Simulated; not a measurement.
These are PBE (plane waves to 420 eV, PAW) values and carry that method's errors.

Planar average of the electrostatic potential across the slab, in eV from the Fermi level, for a constructed model of the (111) surface of fcc Ni, ferromagnetic, a layer of In in place of the second plane (bottom of the slab: a bare face, its two planes held):…

```csv
z (Å),V (eV)
3.83,5.07
4.12,5.07
4.42,5.07
4.71,5.06
5.01,5.05
5.30,5.03
5.59,4.99
5.89,4.91
6.18,4.72
6.48,4.32
6.77,3.45
7.07,1.57
7.36,-3.87
7.66,-13.41
7.95,-20.07
8.24,-19.07
8.54,-11.16
8.83,-2.55
9.13,-0.34
9.42,-5.18
9.72,-14.55
10.01,-20.48
10.31,-18.70
10.60,-10.41
10.89,-2.17
11.19,-0.63
11.48,-6.25
11.78,-15.57
12.07,-20.67
12.37,-17.90
12.66,-9.15
12.96,-1.47
13.25,-0.64
13.54,-6.87
13.84,-16.11
14.13,-20.68
14.43,-17.26
14.72,-8.44
15.02,-1.40
15.31,-0.47
15.61,-3.26
15.90,-10.84
16.19,-19.37
16.49,-23.96
16.78,-23.70
17.08,-18.56
17.37,-9.78
17.67,-2.67
17.96,-0.42
18.26,-2.84
18.55,-11.30
18.84,-19.02
19.14,-19.81
19.43,-12.93
19.73,-3.40
20.02,1.94
20.32,3.78
20.61,4.62
20.91,5.00
21.20,5.18
21.49,5.26
21.79,5.29
22.08,5.31
22.38,5.32
22.67,5.32
22.97,5.32
23.26,5.32
```

Slab: 6 atoms, 10.4 Å thick at the start (thin: gaps and levels are the slab's own); k 17x17x1, smearing 0.1 eV, dipole-corrected; 2 atoms held, the rest relaxed; start symmetry kept, larger cells not searched; spin-polarised, ending with about 2.4 μB a cell; orders that need a larger cell were not tried, no spin-orbit, no U. It is one candidate, not shown to be the stable structure of the face.

The vacuum level lies 5.32 eV above the Fermi level over the top face and 5.07 eV above it under the bottom face.
